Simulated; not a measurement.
# A computed series for BaZrO3: pressure series

The parent structure is BaZrO3 in the cubic perovskite structure (space group Pm-3m, No. 221; a = 4.181 Å).

Cell and atoms are relaxed at each pressure in the five-atom cell, which stays cubic (Pm-3m) throughout, so the octahedra cannot tilt.

Method: Kohn–Sham DFT with the PBEsol functional, run with PAW and 420 eV plane waves, no spin-orbit coupling, earlier PAW set.

Notes on the quantities. enthalpy: H = E + PV relative to the base's energy; band gap: an upper bound: an edge found on the path is not a true extremum; the base alone.

```csv
variant,volume per atom,enthalpy,band gap
base,14.61 Å³,–,3.18 eV
pressure −2 GPa,14.80 Å³,-0.18 eV/atom,3.15 eV
pressure −1 GPa,14.70 Å³,-0.09 eV/atom,3.17 eV
pressure 3 GPa,14.36 Å³,+0.27 eV/atom,3.22 eV
pressure 7 GPa,14.05 Å³,+0.63 eV/atom,3.26 eV
pressure 15 GPa,[?],+1.31 eV/atom,3.34 eV
pressure 30 GPa,12.75 Å³,+2.54 eV/atom,3.37 eV
pressure 50 GPa,11.98 Å³,+4.08 eV/atom,3.28 eV
pressure 100 GPa,[?],+7.61 eV/atom,2.92 eV
```

### Question
Complete the table.

### Answer

- pressure 15 GPa, volume per atom: 13.52 Å³
- pressure 100 GPa, volume per atom: 10.70 Å³

Load acts through the strain it causes; cell and atoms are relaxed under it. No phonon test of stability was made. No other phases were tried under pressure.
